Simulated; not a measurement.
# A computed series for PtSe2: response to strain

The reference is PtSe₂ in the CdI2 type structure (space group P-3m1, No. 164; layered; relaxed with 0.1 eV smearing).

```
PtSe2
1.0
    3.73853     0.00000     0.00000
   -1.86927     3.23766     0.00000
    0.00000     0.00000     4.63504
Pt Se
1 2
Direct
  0.00000   0.00000   0.00000
  0.33333   0.66667   0.27201
  0.66667   0.33333   0.72799
```

Cartesian axes are those of the cell as printed.

Strains are applied to the cell and any free atomic positions relax.

Computed with DFT with PBEsol-D3(BJ), PAW potentials and a 420 eV plane-wave cutoff, no SOC.

Candidates:
(a) uniaxial strain ε_zz = −2.00 %
(b) uniaxial strain ε_zz = +2.50 %
(c) uniaxial strain ε_zz = +1.00 %

Notes on the quantities. energy relative to the base: free energy F.

Order them by energy relative to the base, highest first.

(b) uniaxial strain ε_zz = +2.50 % (+3.0 meV/atom), (a) uniaxial strain ε_zz = −2.00 % (+2.3 meV/atom), (c) uniaxial strain ε_zz = +1.00 % (+0.5 meV/atom)

Stability against distortions was not tested. The final runs are not spin-polarised.
